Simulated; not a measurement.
```
CELL_PARAMETERS angstrom
      3.66429     0.00000     0.00000
     -1.83214     3.17337     0.00000
      0.00000     0.00000    32.29000
ATOMIC_POSITIONS crystal
  S  0.66667 0.33333 0.27201
  Sn 0.00000 0.00000 0.31808
  S  0.33333 0.66667 0.40432
  Y  0.66667 0.33333 0.45029
  Y  0.33333 0.66667 0.54503
  Y  0.66667 0.33333 0.63131
  Y  0.33333 0.66667 0.71559
```

The numbers are results of PBE+D3(BJ) (plane waves to 420 eV, PAW), not measurements. Scalar-relativistic, without spin–orbit coupling. Its k-point mesh 15×15×1, Fermi–Dirac width 0.05 eV. A dipole correction is on.

Q: Name the layers and their stacking, and give its binding and band alignment.

A: Y-slab (1×1) on SnS2 (1×1), started at antiparallel, no shift (SnS2 octahedral (1T) at the start, but torn in the relaxed stack, where its upper S has moved away from Sn and bonds to Y; facing atoms over hollows or bridges; layers strained to one cell); the local minimum reached from a spacing of 2.9 Å, and another start can end elsewhere.
```
Quantity                                                                                                                                                                  Result
----------------------------------------------------------------------------------  --------------------------------------------------------------------------------------------
step of the vacuum level across the stack (top less bottom)                                                                                                             -2.68 eV
in-plane strain of Y-slab against the same thin slab relaxed alone                                                                                                        +3.4 %
interaction energy against the layers frozen as in the stack (SnS2 torn, not intact)                                                                                                                            -492.1 meV/Å²
interaction energy without the D3 term at this geometry                                                                                                            -458.9 meV/Å²
work functions of the lower and upper faces                                                                                                                     5.94 and 3.26 eV
estimate of the barrier from a rigid shift of the sheet's edges                     withheld, since binding this strong or this close can mix the sheet's bands with the metal's
work function of the Y-slab alone, frozen as in the stack, on its contact face                                                                                                                                    3.34 eV
electron barrier by the Schottky–Mott rule, from the layers frozen as in the stack                                                                                      not defined, since the torn SnS2 layer has no band gap
```
